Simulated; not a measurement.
Results of PBEsol (PAW) for CsCl-type FeAl.

Settings: plane-wave cutoff 520 eV, 22×22×22 k mesh, Fermi–Dirac smearing of 0.034 eV, no spin polarisation, scalar-relativistic PAW data made under PBE.

Computed at the level's own relaxed cell.

Hill averages of the elastic tensor: K = 193.8 GPa, G = 114.4 GPa. Volume 11.457 Å³/atom, mean atomic mass 41.413 u.

Q: Work out the density, the sound velocities of a polycrystal and the elastic Debye temperature, and Pugh's ratio at this level.

A: ρ = 1.66054 × 41.413/11.457 = 6.002 g/cm³. v_l = √[(K + 4G/3)/ρ] = 7.596 km/s and v_t = √(G/ρ) = 4.366 km/s. The mean follows from 3/v_m³ = 1/v_l³ + 2/v_t³: v_m = 4.849 km/s. Θ_D = (ħ/k_B) v_m (6π²/V)^(1/3) = 76.38 K Å s/km × 4.849 × 1.7290 Å⁻¹ = 640 K, counting all atoms of the cell. K/G = 1.69, to be set beside Pugh's rough bound of 1.75 between brittle and ductile metals.
